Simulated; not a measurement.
Consider PtS₂ in the CdI2 type structure (space group P-3m1, No. 164; layered).

```
PtS2
1.0
    3.55946     0.00000     0.00000
   -1.77973     3.08259     0.00000
    0.00000     0.00000     4.38459
Pt S
1 2
Direct
  0.00000   0.00000   0.00000
  0.66667   0.33333   0.27116
  0.33333   0.66667   0.72884
```

This is the cell as relaxed at the level below. Its layers have collapsed onto each other: c is far shorter than in real PtS₂, and the cell has no gap, whereas real PtS₂ is a semiconductor. The results hold for this collapsed state.

Cartesian axes are those of the cell as printed.

Computed with PBEsol-D3(BJ) (PAW; 420 eV plane waves; no spin-orbit coupling).

For the base:

```
Quantity                        Result
-----------------------------  -------
Pressure                       0.0 GPa
Shortest interatomic distance  2.374 Å
```

Perturbation: uniaxial strain ε_yy = +0.32 %, all other strain components held at zero; the atoms relax in the strained cell.

Estimate the effect on the pressure, energy relative to the base and shortest interatomic distance.

The pressure (mean of the normal stresses, compression positive) goes from zero to -0.4 GPa; the energy is nearly the same; the shortest interatomic distance hardly moves (2.374 Å against 2.375 Å).

Without a gap, meshes like the base's 15×15×11 leave anisotropic stresses uncertain by several tenths of a GPa, and small strain energies with them. Stability against distortions was not tested. All final runs are without spin polarisation.
